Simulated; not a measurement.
Consider a 32-atom cell of Ga(P,Sb) started in the zinc blende structure, site fractions P 0.938, Sb 0.062, short-range order -0.07 among the nearest mixed sites of the first mixed sublattice (0 is random, a negative value favours unlike neighbours), space group I-43m at the end, an ordered arrangement that its symmetry holds. Its start:

```yaml
crystal:
  lattice:
    - [-5.54110, 5.54110, 5.54110]
    - [5.54110, -5.54110, 5.54110]
    - [5.54110, 5.54110, -5.54110]
  atoms:
    - { symbol: Ga, position: [0.00000, 0.25000, 0.77266] }
    - { symbol: Ga, position: [0.00000, 0.52266, 0.50000] }
    - { symbol: Ga, position: [0.00000, 0.75170, 0.24873] }
    - { symbol: Ga, position: [0.25127, 0.00297, 0.75127] }
    - { symbol: Ga, position: [0.00000, 0.99873, 0.00170] }
    - { symbol: Ga, position: [0.27266, 0.25000, 0.50000] }
    - { symbol: Ga, position: [0.25127, 0.50127, 0.25297] }
    - { symbol: Ga, position: [0.49830, 0.74830, 0.74703] }
    - { symbol: Ga, position: [0.24703, 0.74830, 0.99830] }
    - { symbol: Ga, position: [0.50170, 0.99873, 0.50000] }
    - { symbol: Ga, position: [0.50170, 0.25000, 0.24873] }
    - { symbol: Ga, position: [0.75297, 0.50127, 0.75127] }
    - { symbol: Ga, position: [0.49830, 0.49703, 0.99830] }
    - { symbol: Ga, position: [0.74873, 0.75170, 0.50000] }
    - { symbol: Ga, position: [0.72734, 0.97734, 0.22734] }
    - { symbol: Ga, position: [0.74873, 0.25000, 0.00170] }
    - { symbol: P, position: [0.25491, 0.50491, 0.00738] }
    - { symbol: P, position: [0.25491, 0.75738, 0.75491] }
    - { symbol: P, position: [0.25247, 0.99509, 0.50000] }
    - { symbol: P, position: [0.50000, 0.25000, 0.00000] }
    - { symbol: P, position: [0.25247, 0.25000, 0.24509] }
    - { symbol: P, position: [0.50738, 0.50491, 0.75491] }
    - { symbol: P, position: [0.50000, 0.75000, 0.50000] }
    - { symbol: P, position: [0.74753, 0.99753, 0.99262] }
    - { symbol: P, position: [0.49262, 0.99753, 0.24753] }
    - { symbol: P, position: [0.74509, 0.25000, 0.75247] }
    - { symbol: P, position: [0.74509, 0.50247, 0.50000] }
    - { symbol: P, position: [0.00000, 0.75000, 0.00000] }
    - { symbol: P, position: [0.74753, 0.74262, 0.24753] }
    - { symbol: P, position: [0.00000, 0.99509, 0.75247] }
    - { symbol: Sb, position: [0.00000, 0.25000, 0.50000] }
    - { symbol: P, position: [0.00000, 0.50247, 0.24509] }
```

The mixing enthalpy is taken against the end members in the zinc blende type, relaxed in the same cell and mesh.

Calculation: PBE (plane waves to 420 eV, PAW). Spin–orbit coupling is left out; with elements this heavy it can move edges by tenths of an eV. Its k-point mesh 3×3×3, Fermi–Dirac width 0.01 eV.

```json
[
 {"end member": "GaP", "weight": "0.938", "volume per atom (Å³)": "20.88", "PBE gap (eV)": "1.57"},
 {"end member": "GaSb", "weight": "0.062", "volume per atom (Å³)": "30.08", "PBE gap (eV)": "0.00"}
]
```

Question: Predict the alloy's volume, bond lengths, mixing enthalpy and gap.

Answer: 
- volume per atom = 21.35 Å³
- Ga–P bonds (within 1.22 times the sum of covalent radii) = 2.391 Å on average, from 2.380 to 2.405 (60)
- Ga–Sb bonds (within 1.22 times the sum of covalent radii) = 2.590 Å on average, from 2.590 to 2.590 (4)
- mixing enthalpy per site of the mixed sublattice = 29 meV
- departure of the mean lattice parameter from Vegard's line = under 0.15 %, inside the noise of the relaxations
- PBE gap over the mesh and listed points off it = 1.25 eV
